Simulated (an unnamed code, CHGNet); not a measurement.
NbO2 (P4₂/mnm, No. 136, 6 atoms in the cell; start mp-2533; high-temperature phase): properties by level of theory

```tsv
level (code)	lattice constant a (Å)	lattice parameter c (Å)
CHGNet 0.3.0	5.010	2.928
PBEsol (unnamed code)	___	2.885
PBE-D3(BJ) (unnamed code)	4.941	___
```

Q: Fill in the missing entries.

A: 
- PBEsol (unnamed code), lattice constant a (Å): 4.924
- PBE-D3(BJ) (unnamed code), lattice parameter c (Å): 2.901

Caveats: the relaxation could not lower the start's symmetry, so the cell can be a saddle point above a distorted one (CHGNet 0.3.0, PBEsol, PBE-D3(BJ)). The unnamed code's density-functional and Hartree–Fock values are scalar-relativistic unless marked +SOC, with PAW data made under PBE.

The crystal itself was run without spin with PBEsol, PBE-D3(BJ); a magnetic state was not tried in these runs.

Computed values are for the static lattice.

A start named mp-… is a Materials Project structure, which need not be a measured phase.
